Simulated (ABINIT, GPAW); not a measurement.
A GPAW input for a self-consistent single point of AuAl2 (P1, 3 atoms in the cell) (DFT PBE, plane waves, GPAW PAW datasets PBE (gpaw-data 1.0.1)):

```python
from ase import Atoms
from ase.units import GPa
from gpaw import GPAW, PW

atoms = Atoms(['Al', 'Al', 'Au'],
              cell=[[0.000000, 3.000000, 3.000000],
                    [3.000000, 0.000000, 3.000000],
                    [3.000000, 3.000000, 0.000000]],
              scaled_positions=[[0.257010, 0.245890, 0.243215],
                                [0.751804, 0.745393, 0.752082],
                                [-0.008814, 0.008717, 0.004703]],
              pbc=True)

calc = GPAW(mode=PW(600),
            xc='PBE',
            kpts={'size': (8, 8, 8), 'gamma': True},
            occupations={'name': 'methfessel-paxton', 'width': 0.1, 'order': 0},
            nbands=-9,
            convergence={'density': 1e-05, 'energy': 1e-05},
            symmetry={'symmorphic': False, 'tolerance': 0.0005},
            maxiter=150)

atoms.calc = calc

energy = atoms.get_potential_energy()
print('Energy (eV):', round(energy, 6))
forces = atoms.get_forces()
print('Forces (eV/Ang):')
print(forces.round(5))
stress = atoms.get_stress()
print('Stress (GPa, Voigt):', (stress / GPa).round(4))
```

Give the ABINIT input for the same structure, mesh, smearing and functional.

This is the input that was run; spellings and numerical settings could be chosen otherwise.

```
# AuAl2, PseudoDojo nc-sr-05 PBE standard
pp_dirpath "./"
pseudos "Al.upf, Au.upf"
acell 3*1.0 Angstrom
rprim
         0.0000000000    3.0000000000    3.0000000000
         3.0000000000    0.0000000000    3.0000000000
         3.0000000000    3.0000000000    0.0000000000
natom 3
ntypat 2
znucl 13 79
typat 1 1 2
xred
         0.2570100000    0.2458900000    0.2432150000
         0.7518040000    0.7453930000    0.7520820000
         0.9911860000    0.0087170000    0.0047030000
ecut 38 Ha
occopt 7
tsmear 0.00367493
nband 18
kptopt 1
ngkpt 8 8 8
nshiftk 1
shiftk 0 0 0
nstep 80
tolvrs 1.0e-10
prtwf 0
prtden 0
enunit 2
```

Basis settings and potentials, where a program has them, do not carry over. This input uses DFT, PBE, plane waves, norm-conserving pseudopotentials (PseudoDojo nc-sr-05 PBE standard).

The starting cell has typed, rounded lattice constants, without a prior relaxation at this level. Its atoms were displaced at random from the sites of space group no. 225.
